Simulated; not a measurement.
The reference is Mg in the hcp (Mg type) structure (space group P6_3/mmc, No. 194; a = 3.1952 Å, c = 5.1966 Å; relaxed with 0.1 eV smearing). Axes: x lies along a and z along c of the hexagonal cell.

Calculations: PBE/PAW, no spin-orbit coupling.

For the base:

| Quantity | Result |
|---|---|
| Pressure | 0.0 GPa |
| Shortest interatomic distance | 318.7 pm |

It is then changed as follows: the cell is stretched by 3.00 % along x with no lateral relaxation; the atoms relax in the strained cell.

**Question.** What happens to the largest internal atomic displacement, pressure and shortest interatomic distance?

**Answer.** The largest internal atomic displacement is 0.016 Å; the pressure (mean of the normal stresses, compression positive) goes from zero to -1.0 GPa; the shortest interatomic distance grows by 1.5 pm (318.7 pm → 320.2 pm).

No phonon test of stability was made.
